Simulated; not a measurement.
NiAs-type NiAs, treated with PBE (PAW).

Run with plane-wave cutoff 520 eV, 18×18×12 k mesh (along the axes of the cell as run), Fermi–Dirac smearing 0.05 eV, no spin polarisation, scalar-relativistic PAW data made under PBE.

Shape and atoms are relaxed at each volume.

Pressure at four volumes; x = ln(V/14.522 Å³). One pressure is withheld.

| V (Å³/atom) | x | P (GPa) |
|---|---|---|
| 13.941 | -0.0408 | ? |
| 14.231 | -0.0202 | 2.83 |
| 14.522 | 0.0000 | 0.00 |
| 15.103 | 0.0392 | -4.76 |

Pass a parabola P(x) through the three rows shown, estimate the bulk modulus and its pressure derivative near zero pressure, and predict the withheld pressure.

Slopes between the rows: (0.00 − (2.83))/(0.0000 − (-0.0202)) = -140.10 and (-4.76 − (0.00))/(0.0392 − (0.0000)) = -121.43 GPa. Their difference over the span 0.0594 is c = 18.67/0.0594 = 314.3 GPa, so P(x) = 2.83 + (-140.10)(x − (-0.0202)) + 314.3 (x − (-0.0202))(x − (0.0000)). At the middle row B = −dP/dx = −[-140.10 + 314.3 × 0.0202] = 133.8 GPa, and B′ = dB/dP = 2c/B = 4.7. At x = -0.0408 the parabola gives 5.98 GPa; the run gives 6.00 GPa. The Birch–Murnaghan fit to the energies at all volumes has B0 = 133 GPa and B′ = 4.8.
